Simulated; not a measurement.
Band offsets of AlAs less Ge at a (110) junction, both in the zinc blende type on the lattice of Ge, plain interfaces, from a superlattice of 4 Ge and 14 AlAs layers relaxed at PBE. Every level ran on that geometry; hybrids on coarser meshes.

Methods: PBE (plane waves to 420 eV, PAW); HSE06 (plane waves to 420 eV, PAW); HSE06 with spin-orbit coupling (plane waves to 420 eV, PAW). Geometries and values that name no level are of the first. Values not marked SOC have no spin–orbit coupling; PBE gaps are too small against experiment. Its k-point mesh 8×6×1, Fermi–Dirac width 0.01 eV. HSE06 ran on meshes of its own (5×4×5, 4×3×1, 4×3×4); its edges and gaps are taken over the mesh and over extra points off it, mostly where PBE has its edges.

| level | valence offset (eV) | conduction offset (eV) | alignment |
|---|---|---|---|
| HSE06 | -1.14 | +0.70 | type I |
| HSE06+SOC | -1.14 | +0.68 | type I |

Question: Why is there no PBE row?

Answer: PBE closes the gap of bulk Ge, so Ge has no well-defined band edges at this level, and offsets taken from them can't be trusted. The superlattice itself keeps a PBE gap of 0.57 eV.
